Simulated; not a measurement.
Time series of an NVE run of CuI (zinc blende), cell Cu32I32, begun in the crystal structure, close to the temperature where the real material leaves this phase [in the run: the framework stayed ordered while some atoms moved; density 5.27 g/cm³, volume +8 % from the start crystal's]. Method: PBE, large-core I (plane waves, PAW). Free energies are counted from the first row's. On the run's last frame a denser k-mesh moved the forces by 0.012 eV/Å rms, the static pressure by -0.15 GPa and the free energy by -9 meV/atom, which is about how far such values are converged.

```
t (fs)  F − F0 (eV)  E_kin (eV)  P (GPa)  gap at the supercell's Γ (eV)
------  -----------  ----------  -------  -----------------------------
0.0           0.000       5.344     0.37                           1.09
36.0          0.250       5.095     0.16                           1.09
72.0         -0.054       5.398    -0.15                           1.08
108.0         0.345       5.000    -0.11                           1.05
144.0         0.159       5.184    -0.16                           0.99
180.0         0.834       4.512     0.17                           1.03
216.0        -0.147       5.491     0.21                           1.13
252.0         0.589       4.756     0.75                           1.22
288.0         0.381       4.964     0.86                           1.26
324.0        -0.231       5.575     0.53                           1.22
360.0        -0.062       5.406     0.23                           1.10
396.0         0.075       5.269    -0.01                           0.94
432.0         0.328       5.016     0.13                           0.84
468.0         0.065       5.280     0.21                           0.95
504.0        -0.585       5.929     0.09                           1.08
540.0        -0.322       5.667     0.31                           1.13
576.0        -0.681       6.024     0.26                           1.10
612.0         0.116       5.229     0.33                           1.02
648.0         0.135       5.210     0.14                           0.95
684.0         0.260       5.085     0.06                           0.92
720.0         0.152       5.192     0.07                           0.93
756.0         0.431       4.914     0.30                           0.94
792.0         0.506       4.839     0.53                           1.00
828.0        -0.023       5.366     0.53                           1.06
864.0         0.007       5.338     0.49                           1.05
900.0        -0.350       5.694     0.29                           0.98
936.0        -0.108       5.452     0.46                           0.98
972.0         0.342       5.003     0.67                           1.01
1008.0        0.078       5.265     0.51                           0.99
1044.0        0.828       4.518     0.65                           1.04
1080.0        0.363       4.981     0.41                           1.07
1116.0        0.059       5.286     0.19                           1.02
1152.0       -0.020       5.363     0.30                           1.01
1188.0        0.536       4.809     0.67                           1.06
1224.0       -0.148       5.491     0.53                           1.03
1260.0        0.277       5.068     0.60                           1.00
1296.0        0.358       4.986     0.52                           1.00
1332.0       -0.061       5.406     0.30                           1.00
1368.0       -0.366       5.709     0.39                           1.03
1404.0        0.413       4.933     0.79                           1.12
1440.0       -0.668       6.011     0.49                           1.13
1476.0       -0.379       5.724     0.79                           1.18
1512.0       -0.091       5.435     0.93                           1.21
1548.0        0.450       4.894     0.86                           1.14
1584.0        0.560       4.784     0.73                           1.08
1620.0        0.438       4.906     0.56                           1.08
1656.0        0.779       4.566     0.52                           1.05
1692.0        0.646       4.698     0.47                           1.00
1728.0        0.052       5.293     0.28                           0.98
1764.0       -0.285       5.629     0.21                           0.93
1800.0       -0.062       5.407     0.36                           0.89
1836.0       -0.085       5.430     0.45                           0.89
1872.0       -0.164       5.509     0.48                           0.95
1908.0        0.092       5.253     0.56                           1.01
1944.0       -0.189       5.533     0.52                           1.06
1980.0       -0.093       5.436     0.59                           1.09
2016.0        0.615       4.730     0.65                           1.08
2052.0       -0.128       5.472     0.14                           1.05
2088.0       -0.057       5.401    -0.01                           1.02
2124.0        0.873       4.472     0.39                           1.03
2160.0        0.652       4.693     0.54                           1.08
2196.0        0.104       5.240     0.68                           1.17
2232.0        0.092       5.252     1.04                           1.19
2268.0        0.120       5.225     1.15                           1.14
2304.0       -0.228       5.572     0.93                           1.02
```

### Question
Estimate the mean temperature and pressure of the run and judge its energy conservation.

### Answer
With 3N − 3 = 189 degrees of freedom, T = 2⟨E_kin⟩/((3N − 3)k_B) = 641 ± 5 K over all steps; mean pressure 0.43 ± 0.07 GPa; F + E_kin drifts by 0.00 meV/atom per ps, negligible against the kinetic energy. The gap at the supercell's Γ point averages 1.05 eV.
